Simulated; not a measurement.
```xyz
40
Lattice="4.0246 0.0000 0.0000 0.0000 4.0246 0.0000 0.0000 0.0000 33.6888" Properties=species:S:1:pos:R:3 pbc="T T T"
Sr     0.0000     0.0000     0.0922
O      2.0123     2.0123     0.0587
Zr     2.0123     2.0123     2.1727
O      2.0123     0.0000     2.1778
O      0.0000     2.0123     2.1778
Sr     0.0000     0.0000     4.3150
O      2.0123     2.0123     4.3071
Zr     2.0123     2.0123     6.4302
O      2.0123     0.0000     6.4311
O      0.0000     2.0123     6.4311
Sr     0.0000     0.0000     8.5564
O      2.0123     2.0123     8.5564
Zr     2.0123     2.0123    10.6826
O      2.0123     0.0000    10.6817
O      0.0000     2.0123    10.6817
Sr     0.0000     0.0000    12.7978
O      2.0123     2.0123    12.8057
Zr     2.0123     2.0123    14.9401
O      2.0123     0.0000    14.9350
O      0.0000     2.0123    14.9350
Sr     0.0000     0.0000    17.0206
O      2.0123     2.0123    17.0541
Sc     2.0123     2.0123    19.1355
O      2.0123     0.0000    19.3843
O      0.0000     2.0123    19.3843
La     0.0000     0.0000    21.0136
O      2.0123     2.0123    21.2829
Sc     2.0123     2.0123    23.3234
O      2.0123     0.0000    23.5197
O      0.0000     2.0123    23.5197
La     0.0000     0.0000    25.4008
O      2.0123     2.0123    25.4008
Sc     2.0123     2.0123    27.4782
O      2.0123     0.0000    27.2819
O      0.0000     2.0123    27.2819
La     0.0000     0.0000    29.7880
O      2.0123     2.0123    29.5187
Sc     2.0123     2.0123    31.6661
O      2.0123     0.0000    31.4172
O      0.0000     2.0123    31.4172
```

Level of theory: PBE (plane waves to 420 eV, PAW). Scalar-relativistic, without spin–orbit coupling. Its k-point mesh 9×9×1, Fermi–Dirac width 0.05 eV.

This cell holds two materials in layers. Name them, and give its gap.

A (001) superlattice of 4 unit cells of SrZrO3 and 4 of LaScO3 (both in the cubic perovskite type), in-plane lattice that of KTaO3; the first cation plane of LaScO3 is replaced by that of SrZrO3, so both interfaces are alike; the cell holds Sr5O24Zr4Sc4La3 (SrZrO3 and LaScO3 held in this type, which need not be the stable form; untilted and non-polar, as the cell's symmetry holds it, where a distortion can lie lower).
| Item | Value |
|---|---|
| strain of bulk SrZrO3 held on this lattice, in plane and along the normal | -3.53 %, then +1.87 % |
| strain of bulk LaScO3 held on this lattice, in plane and along the normal | -1.13 %, then +0.55 % |
| PBE gap of the superlattice by band count | none: with Sr in place of one La, the cell is one electron short of filling its oxygen bands, so that it is a hole-doped metal at this level, though both materials are insulators in bulk |
| band offsets | not given, since the middle of a layer isn't like its bulk (the averaged potential bends, or planes rumple or pair) |
